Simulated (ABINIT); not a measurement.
```
CELL_PARAMETERS angstrom
     -1.86769     1.86769     3.04058
      1.86769    -1.86769     3.04058
      1.86769     1.86769    -3.04058
ATOMIC_POSITIONS crystal
  La 0.00822 0.00822 0.00000
  H  0.75000 0.25000 0.50000
  H  0.25000 0.75000 0.50000
  H  0.50000 0.50000 0.00000
```

Method of the run: LDA (PW92), PAW (JTH v2.0 LDA PAW) (plane waves; ABINIT 10.0.3).

The set-up and first iterations of an ABINIT log for LaH₃ (I4mm, 4 atoms in the cell):

```
 Symmetries : space group I4 m m (#107); Bravais tI (body-center tetrag.)

 -outvars: echo values of preprocessed input variables --------
            acell      1.0000000000E+00  1.0000000000E+00  1.0000000000E+00 Bohr
             ecut      2.99874495E+01 Hartree
           enunit           2
              ixc       -1012
         kptrlatt        4    0    0      0    4    0      0    0    4
          kptrlen      2.82353051E+01
            natom           4
            nband          12
            ngfft          40      40      40
          ngfftdg          54      54      54
             nkpt          13
            nstep          50
             nsym           8
           ntypat           2
           occopt           3
        pawecutdg      6.00116484E+01 Hartree
         pawxcdev           0
            rprim     -3.5294131371E+00  3.5294131371E+00  5.7458653497E+00
   [... lines left out ...]
           useylm           1
             xred      8.2220000000E-03  8.2220000000E-03  0.0000000000E+00
                       7.5000000000E-01  2.5000000000E-01  5.0000000000E-01
                       2.5000000000E-01  7.5000000000E-01  5.0000000000E-01
                       5.0000000000E-01  5.0000000000E-01  0.0000000000E+00
            znucl       57.00000    1.00000

== DATASET  1 ==================================================================

 Real(R)+Recip(G) space primitive vectors, cartesian coordinates (Bohr,Bohr^-1):
 R(1)= -3.5294131  3.5294131  5.7458653  G(1)=  0.0000000  0.1416666  0.0870191
 R(2)=  3.5294131 -3.5294131  5.7458653  G(2)=  0.1416666  0.0000000  0.0870191
 R(3)=  3.5294131  3.5294131 -5.7458653  G(3)=  0.1416666  0.1416666  0.0000000
 Unit cell volume ucvol=  2.8629940E+02 bohr^3
 Angles (23,13,12)=  1.24745090E+02  1.24745090E+02  8.19606776E+01 degrees

 Coarse grid specifications (used for wave-functions):

 getcut: wavevector=  0.0000  0.0000  0.0000  ngfft=  40  40  40
         ecut(hartree)=     29.987   => boxcut(ratio)=   2.13362

 Fine grid specifications (used for densities):

 getcut: wavevector=  0.0000  0.0000  0.0000  ngfft=  54  54  54
         ecut(hartree)=     60.012   => boxcut(ratio)=   2.03539

   9.05827885E+02                                ecore*ucvol(ha*bohr**3)

_setup2: Arith. and geom. avg. npw (full set) are    2247.578    2247.562
--- !BeginCycle
solver: {iscf: 17, nstep: 50, nline: 4, wfoptalg: 10, }
tolerances: {tolvrs: 1.00E-12, }
...

     iter   Etot(hartree)      deltaE(h)  residm     nres2
 ETOT  1  -33.789418550193    -3.379E+01 4.497E-01 8.426E+00
 ETOT  2  -34.041252807460    -2.518E-01 1.325E-02 2.076E+00
 ETOT  3  -34.040907119721     3.457E-04 1.877E-02 1.281E+00
 ETOT  4  -34.039182500490     1.725E-03 1.077E-03 5.850E-02
 ETOT  5  -34.039231261898    -4.876E-05 2.069E-03 2.196E-03
```

Question: Will this run converge, and how will it end?

Answer: The run ended unconverged after 50 iterations. It gives no final result for the task that was set. The log goes on:

```
   [... 41 lines left out ...]
 ETOT 47  -34.039323532682    -1.451E-08 6.153E-07 4.888E-08
 ETOT 48  -34.039323545932    -1.325E-08 1.146E-06 5.166E-08
 ETOT 49  -34.039323558058    -1.213E-08 6.258E-07 1.029E-07
 ETOT 50  -34.039323569172    -1.111E-08 1.154E-06 1.051E-07

 Cartesian components of stress tensor (hartree/bohr^3)
  sigma(1 1)= -7.84150874E-05  sigma(3 2)=  0.00000000E+00
  sigma(2 2)= -7.84150874E-05  sigma(3 1)=  0.00000000E+00
  sigma(3 3)=  3.65485812E-06  sigma(2 1)=  0.00000000E+00
 scprqt:  WARNING -
  nstep=   50 was not enough SCF cycles to converge;
  density residual=  1.051E-07 exceeds tolvrs=  1.000E-12

 ----iterations are completed or convergence reached----

 reduced coordinates (array xred) for    4 atoms
       0.008222000000      0.008222000000      0.000000000000
       0.750000000000      0.250000000000      0.500000000000
       0.250000000000      0.750000000000      0.500000000000
       0.500000000000      0.500000000000      0.000000000000
 cartesian forces (eV/Angstrom) at end:
    1      0.00000000000000    -0.00000000000000    -0.21053075940801
    2     -0.00000000000000     0.00000000000000     0.11390950805047
    3      0.00000000000000     0.00000000000000     0.11390950805047
    4      0.00000000000000     0.00000000000000    -0.01728825669292
 frms,max,avg= 7.6688133E-02 2.1053076E-01   0.000E+00  0.000E+00 -4.024E-04 e/A
 length scales=  1.000000000000  1.000000000000  1.000000000000 bohr
   [... lines left out ...]
 Fermi (or HOMO) energy (hartree) =   0.11865   Average Vxc (hartree)=  -0.39320
 Fermi (or HOMO) energy (eV) =   3.22863   Average Vxc (eV)= -10.69965
   [... lines left out ...]
local_psp           : -1.12706014649312E+01
internal            : -3.39276723841069E+01
'-kT*entropy'       : -1.11657713662070E-01
total_energy        : -3.40393300977690E+01
total_energy_eV     : -9.26257277627644E+02
...

-Cartesian components of stress tensor (GPa)         [Pressure=  1.5022E+00 GPa]
- sigma(1 1)= -2.30705113E+00  sigma(3 2)=  0.00000000E+00
- sigma(2 2)= -2.30705113E+00  sigma(3 1)=  0.00000000E+00
- sigma(3 3)=  1.07529620E-01  sigma(2 1)=  0.00000000E+00

 Calculation completed.
```

The starting cell comes from a database of computed structures (which also holds hypothetical and non-ambient phases and stackings), without a prior relaxation at this level. Its lattice was rescaled by up to half a per cent. One atom was moved a little off its site on purpose.

The run was DFT, LDA (PW92), plane waves, PAW (JTH v2.0 LDA PAW). Main settings of its input:

- pseudos = [La.LDA_PW-JTH.xml, H.LDA_PW-JTH.xml]
- ecut = 816 eV
- pawecutdg = 1633 eV
- pawxcdev = 0
- occopt = 3
- tsmear = 0.0367493 Ha
- ngkpt = 4 4 4
- nshiftk = 1
- shiftk = 0 0 0
- potentials = JTH v2.0 LDA PAW
- nband = 12
- kptopt = 1
